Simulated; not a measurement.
Unnamed-code run on a (001) slab of YSn (cut from a parent of space group no. 221; 6 atoms in the cell): self-consistent single point.

Computed with PBEsol, default PAW files made with PBE (plane waves; the unnamed code).

```
SnY
1.0
    3.80030     0.00000     0.00000
    0.00000     3.80030     0.00000
    0.00000     0.00000    21.50070
Y Sn
3 3
Direct
  0.50000   0.50000   0.27906
  0.50000   0.50000   0.45581
  0.50000   0.50000   0.63257
  0.00000   0.00000   0.36744
  0.00000   0.00000   0.54419
  0.00000   0.00000   0.72094
```

Reference input (self-consistent single point, DFT, PBEsol, plane waves, default PAW files made with PBE): basis.ecutwfc = 420 eV; kpoints.mp_grid.grid = 5 5 1; hamiltonian.xc = pbesol; hamiltonian.pseudopotentials = {kind: paw} (the program's default PAW files); scf.occupations.method = gaussian; scf.occupations.width = 0.272 eV. This run's input differs from it in these lines:

Unnamed-code input:
```diff
@@ -13,3 +13,3 @@
 basis:
-  ecutwfc: 420.0
+  ecutwfc: 335.0
 kpoints:
```

Log, with long lists cut:

```
SCF iter   1: F=—  HF=-29236.230784 eV  |F-HF|=—  |Δ(HF+E_count)|=         —  Δρ=6.19e-3  dr2=5.22e0  ethr=1.77e-3  ⟨swp⟩=6.3  Hψ=1026  notcnv=0
all-band conjugate gradients solve this SCF's bands
preconditioner: auto → LDOS
SCF iter   2: F=—  HF=-29236.140218 eV  |F-HF|=—  |Δ(HF+E_count)|=   9.06e-2  Δρ=2.52e-3  dr2=4.32e-1  ethr=1.77e-3  ⟨swp⟩=1.2  Hψ=320  notcnv=0
   [... lines left out ...]
SCF iter   5: F=—  HF=-29236.127330 eV  |F-HF|=—  |Δ(HF+E_count)|=   1.45e-5  Δρ=6.59e-5  dr2=6.64e-5  ethr=4.42e-7  ⟨swp⟩=2.0  Hψ=433  notcnv=0
SCF iter   6: F=—  HF=-29236.127441 eV  |F-HF|=—  |Δ(HF+E_count)|=   1.12e-4  Δρ=2.85e-5  dr2=3.27e-6  ethr=8.85e-8  ⟨swp⟩=2.0  Hψ=403  notcnv=0
SCF iter   7: F=—  HF=-29236.127441 eV  |F-HF|=—  |Δ(HF+E_count)|=   2.82e-7  Δρ=7.98e-6  dr2=2.53e-7  ethr=4.36e-9  ⟨swp⟩=2.0  Hψ=496  notcnv=0
SCF iter   8: F=-29236.127441 eV  HF=-29236.127441 eV  |F-HF|=5.93e-8  |Δ(HF+E_count)|=   1.04e-7  Δρ=2.55e-6  dr2=8.81e-8  ethr=1.33e-10  ⟨swp⟩=8.8  Hψ=1177  notcnv=0
SCF 1 converged in 8 iterations: F = -29236.127441 eV  dr2 = 8.81e-8
Free energy (F): -29236.127441 eV
Internal energy: -29235.849658 eV  (E = F + TS)
E sigma→0 (E₀):  -29235.988550 eV
Entropy (-TS):   -0.277783 eV (-46.297 meV/atom)
Fermi energy:    4.293155 eV
--- Forces (eV/Å), atoms counted from 1 ---
  atom   1  Y      0.00000000     0.00000000     0.65199114
  atom   2  Y      0.00000000    -0.00000000     0.10894967
  atom   3  Y      0.00000000     0.00000000     0.23123979
  atom   4  Sn    -0.00000000     0.00000000    -0.54048808
  atom   5  Sn     0.00000000     0.00000000     0.18641666
  atom   6  Sn    -0.00000000     0.00000000    -0.63819534
--- Stress (GPa, compression-positive) ---
       -2.603866       0.000000      -0.000000
        0.000000      -2.603866       0.000000
       -0.000000       0.000000      -1.991184
  P = ⅓ Tr σ = -2.3996 GPa (-23.996 kbar)
  The stress holds the Pulay correction. Without it, at fixed plane waves, as pw.x and ABINIT print it: P = -2.4953 GPa
```

The run converged in 8 iterations. Against the reference run the free energy rises by 2.2 meV/atom and the largest force stays at 0.652 eV/Å.

The starting cell comes from a database of computed structures (which also holds hypothetical and non-ambient phases and stackings), without a prior relaxation at this level. The slab is cut from that crystal, and its faces are unrelaxed. The two faces of this cut differ, and no dipole correction was used. The cutoff lies below the one recommended for these files.
